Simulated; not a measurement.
# C on the 1x1 (111) surface of fcc Cu, one in a 2x1 cell, started at the site 'hollow Cu-Cu-Cu over Cu at depth 2.1 Å'

The numbers are results of PBE (plane waves to 420 eV, PAW), not measurements.

Slab: 9 atoms, 6.2 Å thick at the start under the adsorbate (thin: gaps and levels are the slab's own); k 6x12x1, smearing 0.1 eV, dipole-corrected; 4 atoms held, the rest relaxed; held to the start's symmetry, so lower structures may exist; spin-polarised, no spin-orbit, no U, no dispersion correction. The starting moment vanished. At the end it is bonded to 3 Cu. In PBE this state lies 0.05 eV over the lowest of the starts that converged ('bridge Cu-Cu (span 2.6 Å)').

```yaml
adsorption_energy_against_an_atom_of_graphite: 3.61 eV
work_function_of_the_top_face: 6.18 eV
change_of_the_work_function: 1.41 eV
change_of_the_step_from_the_bottom_to_the_top_vacuum_level_against_the_clean_slab: 1.34 eV
energy_released_by_relaxation: 0.49 eV
height of the binding atom over the mean of the host atoms within 0.3 Å of the top one: 1.130 Å
magnetic_moment_of_the_cell: 0.00 μB
nearest_host_atoms_of_the_binding_atom: Cu at 1.85 Å, two Cu at 1.91 Å (periodic images of each other)
largest_move_of_a_host_atom: 0.14 Å
cost: roughly 22 core-minutes
```

A negative adsorption energy means that the adsorbate is more stable on the surface than in its reference.
